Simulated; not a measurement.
Results of PBE-D4 (plane waves, PAW) for chalcopyrite LiInTe2.

Run with plane-wave cutoff 520 eV, 8×8×8 k mesh, Fermi–Dirac smearing 0.01 eV, scalar-relativistic PAW data made under PBE.

Energies at three volumes about the minimum:

| V (Å³/atom) | E − E_lowest (meV/atom) |
|---|---|
| 31.485 | 1.16 |
| 32.128 | 0.00 |
| 32.771 | 1.07 |

**Question.** Fit a parabola by hand: where is the minimum, and what is the bulk modulus?

**Answer.** Slopes: (0.00 − 1.16)/(32.128 − 31.485) = -1.804 and (1.07 − 0.00)/(32.771 − 32.128) = 1.664 meV/Å³. Curvature E″ = 2 × (1.664 − (-1.804))/(32.771 − 31.485) = 5.393 meV/Å⁶. From the middle of the first interval, the slope vanishes at V0 = 31.8065 − (-1.804)/5.393 = 32.141 Å³/atom. B = V0 E″ = 32.141 × 5.393 meV/Å³ × 0.1602 GPa per meV/Å³ = 27.8 GPa. The full Birch–Murnaghan fit to all volumes gives V0 = 32.128 Å³/atom and B0 = 27.7 GPa.

Shape and atoms are relaxed at each volume.

Note: the bulk modulus comes from volumes at which shape and atoms were relaxed.

The program is an electronic-structure code.
